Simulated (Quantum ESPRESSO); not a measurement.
A self-consistent single point of TlS (R-3m, 4 atoms in the cell) with Quantum ESPRESSO

Method: LDA (PZ), GBRV 1.5 ultrasoft (LDA) pseudopotentials (plane waves; Quantum ESPRESSO).

Input as run:

```fortran
&control
  calculation = 'scf'
  outdir = './out'
  pseudo_dir = './'
  verbosity = 'high'
  tprnfor = .true.
  tstress = .true.
/
&system
  ibrav = 0
  nat = 4
  ntyp = 2
  ecutwfc = 40
  ecutrho = 200
  occupations = 'smearing'
  smearing = 'cold'
  degauss = 0.0036749
/
&electrons
  conv_thr = 1.0d-10
  mixing_beta = 0.3
/
ATOMIC_SPECIES
Tl   204.3800  tl_lda_v1.2.uspp.F.UPF
S     32.0600  s_lda_v1.4.uspp.F.UPF
ATOMIC_POSITIONS angstrom
Tl    0.0000000000    0.0000000000    0.0000000000
Tl    0.0000000000    0.0000000000   11.2061520000
S     0.0000000000    0.0000000000   16.4752846704
S     0.0000000000    0.0000000000    5.9370193296
K_POINTS automatic
9 9 9  0 0 0
CELL_PARAMETERS angstrom
   2.0471658489     1.1819317539     7.4707680000
  -2.0471658489     1.1819317539     7.4707680000
   0.0000000000    -2.3638635078     7.4707680000
```

Output, abridged:

```
     Message from routine setup:
     using ibrav=0 with symmetry is DISCOURAGED, use correct ibrav instead
     G-vector sticks info
     --------------------
     sticks:   dense  smooth     PW     G-vecs:    dense   smooth      PW
     Sum        1765    1407    441                35013    24987    4509

     bravais-lattice index     =            0
     lattice parameter (alat)  =      14.8076  a.u.
     unit-cell volume          =     731.9114 (a.u.)^3
     number of atoms/cell      =            4
     number of atomic types    =            2
     number of electrons       =        38.00
     number of Kohn-Sham states=           23
     kinetic-energy cutoff     =      40.0000  Ry
     charge density cutoff     =     200.0000  Ry
     scf convergence threshold =      1.0E-10
     mixing beta               =       0.3000
     number of iterations used =            8  plain     mixing
     Exchange-correlation=  SLA  PZ   NOGX NOGC
                           (   1   1   0   0   0   0   0)

     crystal axes: (cart. coord. in units of alat)
               a(1) = (   0.261257   0.150837   0.953411 )
               a(2) = (  -0.261257   0.150837   0.953411 )
               a(3) = (   0.000000  -0.301674   0.953411 )

     reciprocal axes: (cart. coord. in units 2 pi/alat)
               b(1) = (  1.913824  1.104947  0.349622 )
               b(2) = ( -1.913824  1.104947  0.349622 )
               b(3) = (  0.000000 -2.209893  0.349622 )

     ./tl_lda_v1.2.uspp.F.UPF
     Pseudo is Ultrasoft + core correction, Zval = 13.0
     Using radial grid of  899 points,  6 beta functions with:
     Q(r) pseudized with  6 coefficients,  rinner =    1.100   1.100   1.100
                                                       1.100   1.100

     ./s_lda_v1.4.uspp.F.UPF
     Pseudo is Ultrasoft + core correction, Zval =  6.0
     Using radial grid of  907 points,  6 beta functions with:
   [... lines left out ...]
         3        S      tau(   3) = (   0.0000000   0.0000000   2.1025578  )
         4        S      tau(   4) = (   0.0000000   0.0000000   0.7576759  )

   Crystallographic axes

     site n.     atom                  positions (cryst. coord.)
         1        Tl     tau(   1) = (  0.0000000  0.0000000  0.0000000  )
         2        Tl     tau(   2) = (  0.5000000  0.5000000  0.5000000  )
         3        S      tau(   3) = (  0.7351000  0.7351000  0.7351000  )
         4        S      tau(   4) = (  0.2649000  0.2649000  0.2649000  )

     number of k points=    85  Marzari-Vanderbilt smearing, width (Ry)=  0.0037
                       cart. coord. in units 2pi/alat
        k(    1) = (   0.0000000   0.0000000   0.0000000), wk =   0.0027435
        k(    2) = (   0.0000000  -0.2455437   0.0388469), wk =   0.0164609
        k(    3) = (   0.0000000  -0.4910874   0.0776937), wk =   0.0164609
   [... 82 lines left out ...]

     Dense  grid:    35013 G-vectors     FFT dimensions: (  72,  72,  72)

     Smooth grid:    24987 G-vectors     FFT dimensions: (  60,  60,  60)

     Initial potential from superposition of free atoms

     starting charge      37.9931, renormalised to      38.0000

     negative rho (up, down):  9.770E-02 0.000E+00
     Self-consistent Calculation

     iteration #  1     ecut=    40.00 Ry     beta= 0.30
     Davidson diagonalization with overlap

---- Real-time Memory Report at c_bands before calling an iterative solver
           175 MiB given to the printing process from OS
           144 MiB allocation reported by mallinfo(arena+hblkhd)
------------------
     ethr =  1.00E-02,  avg # of iterations =  2.2

     Threshold (ethr) on eigenvalues was too large:
     Diagonalizing with lowered threshold

     Davidson diagonalization with overlap

---- Real-time Memory Report at c_bands before calling an iterative solver
           273 MiB given to the printing process from OS
           153 MiB allocation reported by mallinfo(arena+hblkhd)
------------------
     ethr =  5.02E-04,  avg # of iterations =  3.0

     negative rho (up, down):  9.940E-02 0.000E+00

     WARNING: integrated charge=    38.00003520, expected=    38.00000000

     total energy              =    -337.92327509 Ry
     estimated scf accuracy    <       0.18045912 Ry

   [... lines left out ...]

   [... 15 blocks of this kind left out ...]

     iteration # 19     ecut=    40.00 Ry     beta= 0.30
     Davidson diagonalization with overlap

---- Real-time Memory Report at c_bands before calling an iterative solver
           285 MiB given to the printing process from OS
           166 MiB allocation reported by mallinfo(arena+hblkhd)
------------------
     ethr =  2.57E-12,  avg # of iterations =  6.1

     negative rho (up, down):  1.027E-01 0.000E+00

     WARNING: integrated charge=    38.00176791, expected=    38.00000000

     total energy              =    -337.95036777 Ry
     estimated scf accuracy    <          6.8E-10 Ry

     iteration # 20     ecut=    40.00 Ry     beta= 0.30
     Davidson diagonalization with overlap

---- Real-time Memory Report at c_bands before calling an iterative solver
           285 MiB given to the printing process from OS
           166 MiB allocation reported by mallinfo(arena+hblkhd)
------------------
     ethr =  1.78E-12,  avg # of iterations =  2.0

     negative rho (up, down):  1.027E-01 0.000E+00
     End of self-consistent calculation

          k = 0.0000 0.0000 0.0000 (  3137 PWs)   bands (ev):

    -6.1962  -5.1917  -4.4170  -4.4170  -4.3251  -4.2468  -4.2468  -4.0883
    -4.0883  -4.0422  -3.9806  -3.9806  -0.1416   2.6562   4.8033   5.2969
     5.2969   5.7951   5.7951   8.1185   8.8625  11.0158  11.0158

     occupation numbers
     1.0000   1.0000   1.0000   1.0000   1.0000   1.0000   1.0000   1.0000
     1.0000   1.0000   1.0000   1.0000   1.0000   1.0000   1.0000   1.0000
     1.0000   1.0000   1.0000   0.0000   0.0000   0.0000   0.0000

          k = 0.0000-0.2455 0.0388 (  3130 PWs)   bands (ev):

    -6.1109  -5.3168  -4.4038  -4.3191  -4.3057  -4.2450  -4.2097  -4.0888
    -4.0746  -4.0317  -3.9832  -3.9582  -0.0143   2.3139   4.7435   5.1741
     5.2257   5.6441   5.7382   7.7718   9.3621  11.2234  11.3304

     occupation numbers
     1.0000   1.0000   1.0000   1.0000   1.0000   1.0000   1.0000   1.0000
     1.0000   1.0000   1.0000   1.0000   1.0000   1.0000   1.0000   1.0000
     1.0000   1.0000   1.0000   0.0000   0.0000   0.0000   0.0000

   [... 83 blocks of this kind left out ...]

     the Fermi energy is     6.5111 ev

     WARNING: integrated charge=    38.00176624, expected=    38.00000000

!    total energy              =    -337.95036761 Ry
     estimated scf accuracy    <          7.5E-11 Ry
     smearing contrib. (-TS)   =       0.00000582 Ry
     internal energy E=F+TS    =    -337.95037342 Ry

     The total energy is F=E-TS. E is the sum of the following terms:
     one-electron contribution =     -59.40680417 Ry
     hartree contribution      =      55.53866112 Ry
     xc contribution           =    -140.34899053 Ry
     ewald contribution        =    -193.73323984 Ry

     convergence has been achieved in  20 iterations

     negative rho (up, down):  1.027E-01 0.000E+00

     Forces acting on atoms (cartesian axes, Ry/au):

     atom    1 type  1   force =    -0.00000000    0.00000000    0.00000000
     atom    2 type  1   force =    -0.00000000   -0.00000000    0.00000000
     atom    3 type  2   force =     0.00000000    0.00000000   -0.00633490
     atom    4 type  2   force =     0.00000000    0.00000000    0.00633490

     Total force =     0.008959     Total SCF correction =     0.000011

     negative rho (up, down):  1.027E-01 0.000E+00
          total   stress  (Ry/bohr**3)                   (kbar)     P=      -69.03
  -0.00045301   0.00000000  -0.00000000          -66.64        0.00       -0.00
   0.00000000  -0.00045301   0.00000000            0.00      -66.64        0.00
  -0.00000000   0.00000000  -0.00050181           -0.00        0.00      -73.82

   JOB DONE.
```

The run converged in 20 iterations.

The starting cell comes from a database of computed structures (which also holds hypothetical and non-ambient phases and stackings), without a prior relaxation at this level. Its lattice was rescaled by a random factor within 2.5 % of one. With a pressure of about -7 GPa the cell is away from its equilibrium volume at this level. The run gives no clean gap (levels at the Fermi energy touch, overlap or are partly filled at this smearing), which alone does not show that the compound is a metal.

Cost on one core of a shared machine: roughly 4 min.
